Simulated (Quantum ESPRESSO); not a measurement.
Quantum ESPRESSO run on YAl2 (Fd-3m, 6 atoms in the cell): zone-centre phonon calculation.

Method: LDA (PW92), PseudoDojo standard norm-conserving (LDA) pseudopotentials (plane waves; Quantum ESPRESSO).

```
YAl2
1.0
    0.00000     3.91266     3.91266
    3.91266     0.00000     3.91266
    3.91266     3.91266     0.00000
Y Al
2 4
Cartesian
  5.86899   5.86899   5.86899
  3.91266   3.91266   3.91266
  2.93450   0.97817   2.93450
  0.97817   0.97817   0.97817
  0.97817   2.93450   2.93450
  2.93450   2.93450   0.97817
```

Reference input (self-consistent single point, DFT, LDA (PW92), plane waves, PseudoDojo standard norm-conserving (LDA) pseudopotentials): ecutwfc = 75 Ry; occupations = smearing; smearing = fd; degauss = 0.0073499 Ry; potentials = {Y: Y.upf, Al: Al.upf}; K_POINTS = automatic 4 4 4 0 0 0; conv_thr = 1e-10 Ry. This run's input differs from it in these lines:

```diff
@@ -12,3 +12,3 @@
   ntyp = 2
-  ecutwfc = 75
+  ecutwfc = 45
   occupations = 'smearing'
```

Step 2 (ph.x):

```fortran
phonons at the zone centre
&inputph
  prefix = 'YAl2'
  outdir = './tmp/'
  tr2_ph = 1.0d-14
  fildyn = 'dyn.G'
/
0.0 0.0 0.0
```

Step 3 (dynmat.x):

```fortran
&input
  fildyn = 'dyn.G'
  asr = 'simple'
/
```

The program printed (abridged):

Output of step 1:

```
     Self-consistent Calculation

     iteration #  1     ecut=    45.00 Ry     beta= 0.70

     Threshold (ethr) on eigenvalues was too large:
     Diagonalizing with lowered threshold

     total energy              =    -182.54461981 Ry
     estimated scf accuracy    <       0.04634210 Ry

     iteration #  2     ecut=    45.00 Ry     beta= 0.70

     total energy              =    -182.54824526 Ry
     estimated scf accuracy    <       0.01983112 Ry

     iteration #  3     ecut=    45.00 Ry     beta= 0.70

     total energy              =    -182.55364941 Ry
     estimated scf accuracy    <       0.00182390 Ry

   [... 6 blocks of this kind left out ...]

     iteration # 10     ecut=    45.00 Ry     beta= 0.70

     total energy              =    -182.55385811 Ry
     estimated scf accuracy    <          1.1E-09 Ry

     iteration # 11     ecut=    45.00 Ry     beta= 0.70
     End of self-consistent calculation

     the Fermi energy is     9.3585 ev

!    total energy              =    -182.55385811 Ry
     estimated scf accuracy    <          3.2E-11 Ry
     smearing contrib. (-TS)   =      -0.00674948 Ry
     internal energy E=F+TS    =    -182.54710863 Ry

     convergence has been achieved in  11 iterations

     Forces acting on atoms (cartesian axes, Ry/au):

     atom    1 type  1   force =     0.00000000   -0.00000000   -0.00000000
   [... zero for the other atoms too ...]

     Total force =     0.000000     Total SCF correction =     0.000000

          total   stress  (Ry/bohr**3)                   (kbar)     P=      -66.18
  -0.00044987   0.00000000   0.00000000          -66.18        0.00        0.00
   0.00000000  -0.00044987   0.00000000            0.00      -66.18        0.00
   0.00000000   0.00000000  -0.00044987            0.00        0.00      -66.18

   JOB DONE.
```

Output of step 2:

```
     Reading xml data from directory:

     ./tmp/YAl2.save/

     G-vector sticks info
     --------------------
     sticks:   dense  smooth     PW     G-vecs:    dense   smooth      PW
     Sum        1369    1369    379                33079    33079    5029

     Reading collected, re-writing distributed wavefunctions in ./tmp/

     Number and degeneracy of irreps per q-point
       N         xq(1)         xq(2)         xq(3)   N irreps
       1   0.000000000   0.000000000   0.000000000       7
        3   1   2   3   3   3   3

     Calculation of q =    0.0000000   0.0000000   0.0000000

     phonons at the zone centre

     bravais-lattice index     =            0
     lattice parameter (alat)  =      10.4565  a.u.
     unit-cell volume          =     808.4322 (a.u.)^3
   [... lines left out ...]

     Atomic displacements:
     There are    7 irreducible representations

     Representation     1      3 modes -  To be done

     Representation     2      1 modes -  To be done

     Representation     3      2 modes -  To be done

     Representation     4      3 modes -  To be done

     Representation     5      3 modes -  To be done

     Representation     6      3 modes -  To be done

     Representation     7      3 modes -  To be done

     Alpha used in Ewald sum =   1.7000
     Representation #   1 modes #   1   2   3

     Self-consistent Calculation

      iter #   1   av.it.:   7.5
      thresh= 1.000E-02 alpha_mix =  0.700 |ddv_scf|^2 =  7.502E-07

      iter #   2   av.it.:  15.0
      thresh= 8.662E-05 alpha_mix =  0.700 |ddv_scf|^2 =  5.168E-07

   [... 3 blocks of this kind left out ...]

      iter #   6   av.it.:  14.8
      thresh= 6.874E-08 alpha_mix =  0.700 |ddv_scf|^2 =  8.129E-15
     End of self-consistent calculation

     Convergence has been achieved

     Representation #   2 mode #   4

     Self-consistent Calculation

      iter #   1   av.it.:   4.5
      thresh= 1.000E-02 alpha_mix =  0.700 |ddv_scf|^2 =  5.835E-07

      iter #   2   av.it.:  11.1
      thresh= 7.639E-05 alpha_mix =  0.700 |ddv_scf|^2 =  7.428E-07

   [... 3 blocks of this kind left out ...]

      iter #   6   av.it.:  11.5
      thresh= 6.073E-08 alpha_mix =  0.700 |ddv_scf|^2 =  8.908E-16

     End of self-consistent calculation

     Convergence has been achieved

   [... 4 blocks of this kind left out ...]

     Representation #   7 modes #  16  17  18

     Self-consistent Calculation

      iter #   1   av.it.:   3.0
      thresh= 1.000E-02 alpha_mix =  0.700 |ddv_scf|^2 =  2.322E-10

      iter #   2   av.it.:  14.2
   [... lines left out ...]

     Mode symmetry, O_h (m-3m)  point group:

     freq (   1-   3) =        -11.9  [cm-1]   --> T_1u G_15  G_4- I
     freq (   4-   6) =        149.3  [cm-1]   --> T_2g G_25' G_5+ R
     freq (   7-   9) =        173.3  [cm-1]   --> T_1u G_15  G_4- I
     freq (  10-  12) =        180.4  [cm-1]   --> T_2u G_25  G_5-
     freq (  13-  14) =        231.8  [cm-1]   --> E_u  G_12' G_3-
     freq (  15-  17) =        287.7  [cm-1]   --> T_1u G_15  G_4- I
     freq (  18-  18) =        376.1  [cm-1]   --> A_2u G_2'  G_2-
   JOB DONE.
```

Output of step 3:

```
     diagonalizing the dynamical matrix ...

 q =      0.00000000     0.00000000     0.00000000
 **************************************************************************
     freq (    1) =      -0.000000 [THz] =      -0.000003 [cm-1]
 ( -0.037753   0.000000     0.001382   0.000000     0.406497   0.000000   )
 ( -0.037753   0.000000     0.001382   0.000000     0.406497   0.000000   )
 ( -0.037753   0.000000     0.001382   0.000000     0.406497   0.000000   )
 ( -0.037753   0.000000     0.001382   0.000000     0.406497   0.000000   )
 ( -0.037753   0.000000     0.001382   0.000000     0.406497   0.000000   )
 ( -0.037753   0.000000     0.001382   0.000000     0.406497   0.000000   )
     freq (    2) =      -0.000000 [THz] =      -0.000002 [cm-1]
   [... lines left out ...]
 ( -0.000000   0.000000    -0.000000   0.000000    -0.000000   0.000000   )
 ( -0.288675   0.000000     0.288675   0.000000    -0.288675   0.000000   )
 (  0.288675   0.000000     0.288675   0.000000     0.288675   0.000000   )
 (  0.288675   0.000000    -0.288675   0.000000    -0.288675   0.000000   )
 ( -0.288675   0.000000    -0.288675   0.000000     0.288675   0.000000   )
 **************************************************************************
```

The run converged in 11 iterations. 

Summary of the result:
* **Free energy E − TS**: -2483.7718 eV
* **Fermi level (on the code's own zero)**: 9.36 eV
* **Pressure**: -6.62 GPa (not converged at 45 Ry; the reference input at 75 Ry gives -2.78 GPa for the same cell)
* **Zone-centre frequencies (cm⁻¹; negative means imaginary)**: 0, 0, 0, 150, 150, 150, 174, 174, 174, 181, 181, 181, 232, 232, 288, 288, 288, 376

The starting cell comes from a database of computed structures (which also holds hypothetical and non-ambient phases and stackings), without a prior relaxation at this level. Its lattice was rescaled by up to half a per cent.
